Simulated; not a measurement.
A 63-atom cell of Si vacancy + Si vacancy + Ti interstitial in silicon, charge −2, off equilibrium (a step of a relaxation). All values below come from PBE, PAW (plane waves to 420 eV). 2×2×2 shifted k-points, no spin polarisation. The relaxation began from the geometry relaxed at the charge before, with small random moves.

```
63
Lattice="10.940 0.000 0.000 0.000 10.940 0.000 0.000 0.000 10.940" Properties=species:S:1:pos:R:3 pbc="T T T"
Si     0.119     2.610     2.599
Si     1.343     4.039     4.038
Si     2.627     0.086     2.603
Si     2.609     2.568     0.102
Si     4.042     1.338     4.043
Si     4.045     4.042     1.345
Si     0.005     0.002     5.458
Si    -0.003     2.720     8.235
Si     1.364     1.361     6.836
Si     1.372     4.075     9.584
Si     2.714    -0.002     8.227
Si     2.729     2.724     5.457
Si     4.075     1.378     9.586
Si     4.096     4.091     6.824
Si     0.004     5.462    -0.002
Si    -0.003     8.229     2.712
Si     1.361     6.847     1.363
Si     1.375     9.596     4.070
Si     2.728     5.461     2.727
Si     2.718     8.236    -0.008
Si     4.098     6.829     4.093
Si     4.072     9.594     1.377
Si     0.006     5.459     5.457
Si     0.027     8.265     8.263
Si     1.362     6.848     6.852
Si     1.301     9.691     9.705
Si     2.739     5.466     8.208
Si     2.739     8.220     5.462
Si     4.096     6.846     9.566
Si     4.097     9.565     6.843
Si     5.466     0.009     0.002
Si     5.451     2.725     2.722
Si     6.842     1.358     1.362
Si     6.824     4.097     4.100
Si     8.229    -0.007     2.714
Si     8.228     2.719    -0.006
Si     9.586     1.377     4.074
Si     9.590     4.080     1.376
Si     5.451     0.001     5.453
Si     5.465     2.741     8.218
Si     6.847     1.367     6.847
Si     6.839     4.095     9.569
Si     8.261     0.023     8.268
Si     8.212     2.744     5.462
Si     9.740     1.256     9.723
Si     9.564     4.095     6.848
Si     5.452     5.460     0.003
Si     5.467     8.217     2.734
Si     6.847     6.856     1.364
Si     6.848     9.569     4.092
Si     8.217     5.466     2.741
Si     8.267     8.266     0.028
Si     9.559     6.845     4.092
Si     9.724     9.724     1.306
Si     5.472     5.467     5.471
Si     5.482     8.207     8.211
Si     6.832     6.841     6.833
Si     6.848     9.577     9.583
Si     8.213     5.484     8.206
Si     8.214     8.209     5.484
Si     9.585     6.853     9.578
Si     9.582     9.585     6.853
Ti     0.667     0.700     0.692
```

Which atoms (counted from 1) feel the largest forces, and how much energy is released by the end of this relaxation?


```
atom     Fx     Fy     Fz  size (eV/Å)
----  -----  -----  -----  -----------
Si3   -0.56  -0.20  -0.38         0.70
Si1   -0.39  -0.42  -0.32         0.66
Si26   0.06   0.48   0.30         0.57
Si4   -0.38  -0.05  -0.24         0.45
Si10   0.37  -0.07   0.13         0.40
Si53   0.37   0.02   0.11         0.39
```
Relaxation lowers the energy by 0.24 eV.
